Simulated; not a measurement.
## BaS: pressure series

Take BaS in the rock salt structure (space group Fm-3m, No. 225; a = 6.429 Å) as the base.

Cell and atoms are relaxed at each pressure.

Computed with PBE/PAW, no spin-orbit coupling.

```json
[
 {"change": "base", "shortest interatomic distance": "3.214 Å", "smallest direct gap": "2.35 eV", "electron mass": "1.3 mₑ along k, 0.34 mₑ across (at X)", "band gap": "2.23 eV", "width of the top valence band": "0.98 eV"},
 {"change": "pressure −2 GPa", "shortest interatomic distance": "3.273 Å", "smallest direct gap": "2.44 eV", "electron mass": "1.3 mₑ along k, 0.35 mₑ across (at X)", "band gap": "2.30 eV", "width of the top valence band": "0.89 eV"},
 {"change": "pressure −1 GPa", "shortest interatomic distance": "3.242 Å", "smallest direct gap": "2.40 eV", "electron mass": "1.3 mₑ along k, 0.35 mₑ across (at X)", "band gap": "2.27 eV", "width of the top valence band": "0.94 eV"},
 {"change": "pressure 0.3 GPa", "shortest interatomic distance": "3.207 Å", "smallest direct gap": "2.34 eV", "electron mass": "1.3 mₑ along k, 0.34 mₑ across (at X)", "band gap": "2.22 eV", "width of the top valence band": "0.99 eV"},
 {"change": "pressure 0.7 GPa", "shortest interatomic distance": "3.197 Å", "smallest direct gap": "2.32 eV", "electron mass": "1.3 mₑ along k, 0.34 mₑ across (at X)", "band gap": "2.21 eV", "width of the top valence band": "1.01 eV"},
 {"change": "pressure 1.5 GPa", "shortest interatomic distance": "3.179 Å", "smallest direct gap": "2.28 eV", "electron mass": "1.3 mₑ along k, 0.33 mₑ across (at X)", "band gap": "2.18 eV", "width of the top valence band": "1.04 eV"},
 {"change": "pressure 3 GPa", "shortest interatomic distance": "3.148 Å", "smallest direct gap": "2.21 eV", "electron mass": "1.3 mₑ along k, 0.32 mₑ across (at X)", "band gap": "2.14 eV", "width of the top valence band": "1.09 eV"},
 {"change": "pressure 5 GPa", "shortest interatomic distance": "3.112 Å", "smallest direct gap": "2.12 eV", "electron mass": "1.3 mₑ along k, 0.32 mₑ across (at X)", "band gap": "2.07 eV", "width of the top valence band": "1.16 eV"},
 {"change": "pressure 7.5 GPa", "shortest interatomic distance": "3.074 Å", "smallest direct gap": "2.01 eV", "electron mass": "1.3 mₑ along k, 0.31 mₑ across (at X)", "band gap": "2.00 eV", "width of the top valence band": "1.23 eV"},
 {"change": "pressure 10 GPa", "shortest interatomic distance": "3.041 Å", "smallest direct gap": "–", "electron mass": "1.3 mₑ along k, 0.30 mₑ across (at X)", "band gap": "1.91 eV", "width of the top valence band": "1.32 eV"}
]
```

Load acts through the strain it causes; cell and atoms are relaxed under it. Masses are band curvatures over ±0.01 Å⁻¹ around the edge. Along k means along the line from Γ to the band edge. No phonon test of stability was made. No other phases were tried under pressure.
